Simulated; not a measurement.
# How far PBE and r2SCAN part for HfO2, pressure 1.5 GPa

Consider HfO₂ (space group Pca2_1, No. 29; a = 5.2944 Å, b = 5.0698 Å, c = 5.1018 Å).

(Cell as relaxed with PBE.)

Levels (PAW, earlier PAW set): PBE (420 eV, no spin-orbit coupling); r2SCAN (500 eV, no spin-orbit coupling).

Each level relaxes its own structure. Band edges are sought on a Γ-centred 5 × 5 × 5 mesh and along high-symmetry lines, so the k-point given for the conduction-band bottom is the lowest one sampled, and the true minimum may lie beside it.

```
base                  PBE    r2SCAN
---------------  --------  --------
volume per atom  11.41 Å³  11.13 Å³
band gap          4.39 eV   4.97 eV
```

It is then changed as follows: cell and atoms relaxed at a pressure of 1.5 GPa.

```json
[
 {"quantity": "gap character", "PBE": "indirect, Γ → k = (0.200, 0.400, 0.400) in the run's primitive reciprocal basis", "r2SCAN": "(withheld)"},
 {"quantity": "valence-band top at Γ (three highest levels, from the VBM)", "PBE": "0.00, -0.07, -0.18 eV", "r2SCAN": "(withheld)"},
 {"quantity": "band gap", "PBE": "4.40 eV", "r2SCAN": "(withheld)"}
]
```

### Question
Predict the r2SCAN column.

### Answer

- gap character, r2SCAN: indirect, Γ → k = (0.200, 0.400, 0.400) in the run's primitive reciprocal basis
- valence-band top at Γ (three highest levels, from the VBM), r2SCAN: 0.00, -0.05, -0.18 eV
- band gap, r2SCAN: 4.99 eV

PBE's band gap lies 0.59 eV below r2SCAN's; the two agree on the gap character. Neither level is exact; r2SCAN is the comparison here, not a measurement.

Spin-orbit coupling, missing from the scalar runs, can matter with Hf. Load acts through the strain it causes; cell and atoms are relaxed under it. Stability against distortions was not tested. This is not the structure that HfO2 has at room temperature and ambient pressure.
